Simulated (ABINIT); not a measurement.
Worked example: self-consistent single point of LiAlO₂ (R-3m, 4 atoms in the cell) in ABINIT.

Method: PBEsol, norm-conserving pseudopotentials (PseudoDojo nc-sr-04 PBEsol standard) (plane waves; ABINIT).

The change in words: lattice scaled by 0.98. Reference geometry:
```
LiAlO2
1.0
    1.39661     0.80634     4.70567
   -1.39661     0.80634     4.70567
    0.00000    -1.61267     4.70567
Li Al O
1 1 2
Cartesian
  0.00000   0.00000   0.00000
  0.00000   0.00000   7.05850
  0.00000   0.00000   3.36836
  0.00000   0.00000  10.74865
```

Reference input (self-consistent single point, DFT, PBEsol, plane waves, norm-conserving pseudopotentials (PseudoDojo nc-sr-04 PBEsol standard)): pseudos = [Li.upf, Al.upf, O.upf]; ecut = 42 Ha; ixc = -116133; occopt = 1; ngkpt = 9 9 9; nshiftk = 1; shiftk = 0 0 0; potentials = PseudoDojo nc-sr-04 PBEsol standard; nband = 12; kptopt = 1; nstep = 80; tolvrs = 1e-11. This run's input differs from it in these lines:

```diff
@@ -3,7 +3,7 @@
 pseudos "Li.upf, Al.upf, O.upf"
-acell 9.4001369916 9.4001369916 9.4001369916
+acell 9.2121351057 9.2121351057 9.2121351057
 rprim
-         0.2807639695    0.1620991534    0.9459891426
-        -0.2807639695    0.1620991534    0.9459891426
-         0.0000000000   -0.3241983068    0.9459891426
+         0.2807639838    0.1620991066    0.9459891464
+        -0.2807639838    0.1620991066    0.9459891464
+         0.0000000000   -0.3241983782    0.9459891181
 natom 4
@@ -14,5 +14,5 @@
          0.0000000000    0.0000000000    0.0000000000
-         0.0000000000    0.0000000000    7.0585050000
-         0.0000000000    0.0000000000    3.3683609370
-         0.0000000000    0.0000000000   10.7486490630
+         0.0000000000   -0.0000004025    6.9173355000
+         0.0000000000   -0.0000001921    3.3009940046
+         0.0000000000   -0.0000006129   10.5336769954
       Angstrom
```

Log, with long lists cut:

```
--- !BeginCycle
solver: {iscf: 7, nstep: 80, nline: 4, wfoptalg: 0, }
tolerances: {tolvrs: 1.00E-11, }
...

     iter   Etot(hartree)      deltaE(h)  residm     vres2
 ETOT  1  -42.522245912307    -4.252E+01 1.196E-01 1.378E+03
 ETOT  2  -42.553374287574    -3.113E-02 4.179E-02 1.218E+03
 ETOT  3  -42.689121892917    -1.357E-01 2.635E-02 5.910E+00
 ETOT  4  -42.689795448715    -6.736E-04 4.971E-03 3.490E-02
 ETOT  5  -42.689797243578    -1.795E-06 2.240E-03 2.758E-04
 ETOT  6  -42.689797262158    -1.858E-08 1.385E-03 2.857E-05
 ETOT  7  -42.689797263536    -1.378E-09 1.715E-03 2.604E-07
 ETOT  8  -42.689797263558    -2.199E-11 9.304E-04 1.030E-08
 ETOT  9  -42.689797263558     4.547E-13 1.052E-03 1.654E-10
 ETOT 10  -42.689797263559    -1.286E-12 6.180E-04 1.091E-12
 At SCF step   10       vres2   =  1.09E-12 < tolvrs=  1.00E-11 =>converged.

 Cartesian components of stress tensor (hartree/bohr^3)
  sigma(1 1)= -5.32314909E-04  sigma(3 2)= -4.22231000E-12
  sigma(2 2)= -5.32314907E-04  sigma(3 1)=  0.00000000E+00
  sigma(3 3)= -4.65786699E-04  sigma(2 1)=  0.00000000E+00

 ----iterations are completed or convergence reached----

 reduced coordinates (array xred) for    4 atoms
       0.000000000000      0.000000000000      0.000000000000
       0.500000000000      0.500000000000      0.500000000000
       0.238602998861      0.238602998861      0.238602998861
       0.761397001139      0.761397001139      0.761397001139
 cartesian forces (eV/Angstrom) at end:
    1     -0.00000000000000    -0.00000000000000    -0.00000000000000
   [... lines left out ...]
 Fermi (or HOMO) energy (eV) =   4.99978   Average Vxc (eV)= -11.62428
   [... lines left out ...]
total_energy        : -4.26897972635591E+01
total_energy_eV     : -1.16164846024429E+03
band_energy         : -3.42112128162352E+00
...

-Cartesian components of stress tensor (GPa)         [Pressure=  1.5009E+01 GPa]
- sigma(1 1)= -1.56612427E+01  sigma(3 2)= -1.24224628E-07
- sigma(2 2)= -1.56612426E+01  sigma(3 1)=  0.00000000E+00
- sigma(3 3)= -1.37039155E+01  sigma(2 1)=  0.00000000E+00

 Calculation completed.
```

The run converged in 10 iterations. Against the reference run the free energy rises by 23.5 meV/atom, the pressure goes from 1.66 to 15.01 GPa, the largest force goes from 0.134 to 0.748 eV/Å and the gap on the mesh goes from 6.548 to 7.318 eV.

The starting cell comes from a database of computed structures (which also holds hypothetical and non-ambient phases and stackings), without a prior relaxation at this level. For this run, on top of that: lattice scaled by 0.98. With a pressure of about 15 GPa the cell is away from its equilibrium volume at this level.

Cost on one core of a shared machine: roughly 4 min.
